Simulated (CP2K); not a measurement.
Band structure of SiSe₂ (Ibam, 6 atoms in the cell).

```xyz
6
Lattice="6.5208 0.0000 0.0000 -3.8502 5.2628 0.0000 0.3958 -3.5099 5.4813" Properties=species:S:1:pos:R:3 pbc="T T T"
Si     2.0030     3.9471     0.0000
Si     0.6677     1.3157     0.0000
Se    -0.1925     3.4067     0.3448
Se     3.2589    -1.6537     5.1365
Se     0.2202    -0.1117     1.7301
Se     2.8463     1.8647     3.7513
```

Method: CP2K 2026.2 with PBE, GPW, DZVP-MOLOPT-SR-GTH basis, GTH-PBE potentials (GTH_POTENTIALS).

Settings: CUTOFF = 400 Ry; REL_CUTOFF = 50 Ry; KPOINTS/SCHEME = MONKHORST-PACK 3 3 3; XC_FUNCTIONAL = PBE; Si/BASIS_SET = DZVP-MOLOPT-SR-GTH-q4; Si/POTENTIAL = GTH-PBE-q4; Se/BASIS_SET = DZVP-MOLOPT-SR-GTH-q6; Se/POTENTIAL = GTH-PBE-q6; METHOD = GPW; EPS_DEFAULT = 1e-10; EXTRAPOLATION = USE_GUESS; NGRIDS = 5; SCF_GUESS = ATOMIC; EPS_SCF = 1e-07.

The starting cell comes from a database of computed structures (which also holds hypothetical and non-ambient phases and stackings), without a prior relaxation at this level. Its lattice was rescaled by a random factor within 2.5 % of one. Values carry the incompleteness of an atom-centred basis.

### Question
Predict the gap along the standard path and the places of the band edges.

### Answer
The gap along the path is 1.84 eV, direct at Z to within 0.01 eV.

Levels in eV from the top of the valence band on the SCF mesh, bands 13 to 17:
```csv
point,13,14,15,16,17
Γ,-1.44,-0.87,-0.63,-0.41,3.39
X,-1.60,-1.02,-0.96,-0.39,2.10
L,-1.45,-1.09,-0.93,-0.35,2.30
T,-0.80,-0.80,-0.78,-0.78,2.45
W,-0.87,-0.87,-0.77,-0.77,2.53
R,-1.13,-1.13,-0.62,-0.62,2.52
X1,-1.60,-1.02,-0.96,-0.39,2.10
Z,-2.07,-1.96,-1.58,0.00,1.85
Y,-1.98,-1.89,-1.24,0.01,2.11
S,-1.86,-1.40,-0.86,-0.07,2.75
```

Higher empty bands are left out: an atom-centred basis made for the valence describes them poorly.
